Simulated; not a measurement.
## Metal contacts to MgO-rs

Periodic stacks without vacuum, cut from bulk faces, the film strained to the host, the lowest start of each (left out: tilted potentials, unlike interfaces, a Fermi level in a band); PBE edges.

The numbers are results of PBE (plane waves to 420 eV, PAW), not measurements. Spin–orbit coupling is left out; the runs are not spin-polarised.

```csv
contact,faces of host and metal,film strain (%),spacing (Å),hole barrier (eV),electron barrier (eV)
bcc Mo (1 1 0) on rock-salt MgO (1 1 0),"MgO/MgO, Mo/Mo",-4.8,2.13,2.87,1.59
CoSn (0 0 1) on rock-salt MgO (1 1 1),"Mg/Mg, Sn/Sn",-1.6,2.43,3.93,0.53
epsilon TaN (0 0 1) on rock-salt MgO (1 1 1),"Mg/Mg, NTa/NTa",-0.3,1.59,3.68,0.78
rock-salt TaN (1 1 0) on rock-salt MgO (1 1 0),"MgO/MgO, NTa/NTa",-3.7,1.50,3.86,0.60
epsilon TaN (1 0 0) on rock-salt MgO (1 1 1),"O/O, Ta/Ta",-0.3 and +3.0 along the two in-plane axes,1.31,2.62,1.84
rock-salt TaC (0 0 1) on rock-salt MgO (0 0 1),"MgO/MgO, CTa/CTa",-5.0,2.27,3.54,0.92
rock-salt TaN (0 0 1) on rock-salt MgO (0 0 1),"MgO/MgO, NTa/NTa",-3.7,2.09,3.91,0.55
fcc Ag (0 0 1) on rock-salt MgO (0 0 1),"MgO/MgO, Ag/Ag",+2.5,2.62,2.19,2.27
hexagonal WC (0 0 1) on rock-salt MgO (1 1 1),"O/O, W/W",+2.9,1.93,2.06,2.40
```
